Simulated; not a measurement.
How far PBE and r2SCAN part for W, uniaxial strain ε_zz = +2.54 %

Start from W in the bcc (W type) structure (space group Im-3m, No. 229; a = 3.184 Å; relaxed with 0.1 eV smearing). Axes: x, y, z lie along the cube axes.

(Cell as relaxed with PBE.)

Levels (PAW): PBE (420 eV, scalar-relativistic without spin-orbit coupling); r2SCAN (500 eV, without spin-orbit coupling).

Each level relaxes its own structure.

| base | PBE | r2SCAN |
|---|---|---|
| volume per atom | 16.14 Å³ | 15.91 Å³ |
| lattice parameter a | 318.4 pm | 316.9 pm |
| band gap | zero | zero |

It is then changed as follows: the cell is stretched by 2.54 % along z with no lateral relaxation; the atoms relax in the strained cell.

| quantity | PBE | r2SCAN |
|---|---|---|
| pressure (mean of the normal stresses, compression positive) | -7.1 GPa | -7.5 GPa |
| energy relative to the base (free energy F) | +16 meV/atom | +17 meV/atom |
| shortest interatomic distance | 278.1 pm | 276.8 pm |
| band gap | zero | zero |

PBE's pressure lies 0.4 GPa above r2SCAN's; PBE's energy relative to the base lies 1.0 meV/atom below r2SCAN's; PBE's shortest interatomic distance lies 1.3 pm above r2SCAN's (0.5 %); the two agree on the band gap. Neither level is exact; r2SCAN is the comparison here, not a measurement.

No phonon test of stability was made. All final runs are without spin polarisation.
